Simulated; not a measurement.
## What pressure 3 GPa does to WO3

Consider WO₃ (space group P6/mmm, No. 191; a = 7.442 Å, c = 3.826 Å).

One thing is altered: a hydrostatic pressure of 3 GPa.

Method: PBE/PAW, no spin-orbit coupling. Settings: 4×4×7 k-points, 0.05 eV Fermi–Dirac smearing.

```json
[
 {"quantity": "lattice parameter a", "base": "744.2 pm", "changed": "739.7 pm", "shift": "-4.5 pm"},
 {"quantity": "shortest interatomic distance", "base": "191.3 pm", "changed": "190.4 pm", "shift": "-0.9 pm"},
 {"quantity": "enthalpy H = E + PV relative to the base's energy", "base": "–", "changed": "+0.28 eV/atom", "shift": "–"},
 {"quantity": "band gap", "base": "0.66 eV", "changed": "0.68 eV", "shift": "+0.02 eV"},
 {"quantity": "gap character", "base": "indirect, A → Γ", "changed": "indirect, A → Γ", "shift": "–"},
 {"quantity": "smallest direct gap", "base": "1.39 eV", "changed": "1.42 eV", "shift": "+0.03 eV"},
 {"quantity": "mean gap deformation potential ΔEg/Δln V", "base": "–", "changed": "-1.1 eV", "shift": "–"},
 {"quantity": "electron mass", "base": "0.16 mₑ along c, 0.34 mₑ across (at Γ)", "changed": "0.16 mₑ along c, 0.34 mₑ across (at Γ)", "shift": "–"}
]
```

Cost of the whole job for the changed cell (relaxation, final SCF and bands): roughly 2.6 core-minutes.

With W present, leaving out spin-orbit coupling can change the band edges. Load acts through the strain it causes; cell and atoms are relaxed under it. Masses are band curvatures over ±0.01 Å⁻¹ around the edge. Stability against distortions was not tested.
